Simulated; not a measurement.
BaTe: pressure series

The parent structure is BaTe in the rock salt structure (space group Fm-3m, No. 225; a = 7.065 Å).

Cell and atoms are relaxed at each pressure.

Levels (PAW): PBE (420 eV, scalar-relativistic without spin-orbit coupling); PBEsol (420 eV, scalar-relativistic without spin-orbit coupling).

The base cell above is that of PBE; each level relaxes its own structures.

| case | shift of the gap caused by the change, PBE | shift of the gap caused by the change, PBEsol |
|---|---|---|
| pressure −2 GPa | +0.14 eV | [?] |
| pressure −1 GPa | +0.07 eV | [?] |
| pressure 0.3 GPa | -0.02 eV | -0.02 eV |
| pressure 0.7 GPa | -0.05 eV | -0.05 eV |
| pressure 1.5 GPa | -0.09 eV | -0.10 eV |
| pressure 3 GPa | -0.18 eV | [?] |
| pressure 5 GPa | -0.29 eV | -0.30 eV |
| pressure 7.5 GPa | -0.42 eV | -0.43 eV |
| pressure 10 GPa | -0.53 eV | [?] |

**Question.** Some entries are withheld; estimate them.

**Answer.** 
- pressure −2 GPa, shift of the gap caused by the change, PBEsol: +0.15 eV
- pressure −1 GPa, shift of the gap caused by the change, PBEsol: +0.07 eV
- pressure 3 GPa, shift of the gap caused by the change, PBEsol: -0.19 eV
- pressure 10 GPa, shift of the gap caused by the change, PBEsol: -0.55 eV

The two levels differ by at most about 0.02 eV. They put the cases in the same order.

Spin-orbit coupling, missing from the scalar runs, can matter with Te. Load acts through the strain it causes; cell and atoms are relaxed under it. Whether these cells are dynamically stable was not tested. No other phases were tried under pressure.
